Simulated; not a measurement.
Antifluorite Na₂S was calculated with B3LYP (VWN-RPA form) (PAW).

Numerical settings: plane-wave cutoff 460 eV, 8×8×8 k mesh, Fermi–Dirac smearing 0.01 eV, scalar-relativistic PAW data made under PBE.

The cell has the measured lattice: a = b = c = 6.5258 Å, α = β = γ = 90.00°.

Question: Estimate the band gap that the calculation returns.

Answer: 
band gap: 3.92 eV (on the SCF k mesh) (direct)

Note: cell and atoms aren't relaxed at this level (pressure 0.5 GPa).

Computed values are for the static lattice.

It cost very roughly 80 core-seconds of CPU time.
